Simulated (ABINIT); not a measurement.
Energy from pressure between two volumes: KCl (I4mm, 2 atoms in the cell)

```xyz
2
Lattice="0.0000 3.1356 3.1356 3.1356 0.0000 3.1356 3.1356 3.1356 0.0000" Properties=species:S:1:pos:R:3 pbc="T T T"
K      0.0000     0.0000     0.0500
Cl     3.1356     3.1356     3.1356
```

Level of theory: PBE, norm-conserving pseudopotentials (PseudoDojo nc-sr-05 PBE standard) (plane waves; ABINIT).

Settings: pseudos = [K.upf, Cl.upf]; ecut = 178 Ry; ixc = 11; occopt = 3; tsmear = 0.02 eV; ngkpt = 3 3 3; nshiftk = 1; shiftk = 0 0 0; potentials = PseudoDojo nc-sr-05 PBE standard; nband = 13. This cutoff ends a ladder whose last two steps agree within 1 meV/atom.

The second cell is the first with its lattice scaled by 0.98, at the same fractional positions.

The starting cell has typed, rounded lattice constants, without a prior relaxation at this level. Its lattice was rescaled by up to half a per cent. One atom was moved a little off its site on purpose.

| cell | volume (Å³/atom) | pressure (GPa) | F less the first cell's (meV/atom) |
|---|---|---|---|
| first | 30.8281 | 0.99 | 0.00 |
| second | 29.0152 | 2.45 | ? |

Problem. Estimate the energy of the second cell from the pressures, and the bulk modulus between the two volumes.

Solution. With P = −dF/dV, the trapezoid gives ΔF ≈ −(P₁ + P₂)/2 · ΔV = −(1.720 GPa) · (-1.8129 Å³) = 19.46 meV/atom (1 eV/Å³ = 160.22 GPa). The modulus at fixed fractional positions is B = −ΔP/Δln V = 24 GPa, a mean over the interval; zero pressure lies outside it, so this is not the modulus at equilibrium. P(V) is curved, so the trapezoid lies high by about |ΔV|³·B·(1 + B′)/(12·V̄²) = 0.42 meV/atom for an assumed B′ = 4, which leaves 19.04 meV/atom. The runs gave 19.02 meV/atom, a miss of 0.02 meV/atom. Cases were kept where this miss is small, so the page shows the method and is no test of it.

Left out of this page: 15 runs of the series outside the window shown, repeating another row's setting, or not comparable.
